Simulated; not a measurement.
Functionals compared on the (111) surface of beta Ga2O3 in its 1x1 cell (cut with top plane 2 Ga, bottom plane 2 Ga), relaxed from an ideal cut (the real face may reconstruct), outermost plane spacing 0.23 Å in the ideal cut (one of several cuts of this face), with 4 Ga a cell over the bulk's ratio (in the relaxation 2 Ga–Ga bonds formed), in the program (plane waves, PAW). The structure was relaxed with PBE; the other rows are single points on it, each with its references at the same level. Cutoff 420 eV (500 eV for r2SCAN).

Model: 44-atom slab, Ga20O24, 10.9 Å thick at the start, 4x4x1 mesh, Fermi-Dirac 0.025 eV, dipole correction, all atoms relaxed; held to the start's symmetry, so lower structures may exist; no spin (no spin-polarised run to compare, though such a face may carry moments), no spin-orbit, no U. Its gap by band count is narrow, 0.07 eV on this mesh, and the smearing reaches across it. These notes are the PBE run's.

```csv
functional,ionisation potential (eV),rough cost of the single point
PBE,6.27,–
LDA,6.51,very roughly 8 core-minutes
PBEsol,6.32,very roughly 8 core-minutes
RPBE,(withheld),about 8 core-minutes (a rough figure)
r2SCAN,6.75,around 13 core-minutes (rough)
```

**Question.** Some entries are withheld; supply them.

**Answer.** 
- RPBE, ionisation potential (eV): 6.18

The program is a code for electronic structure.
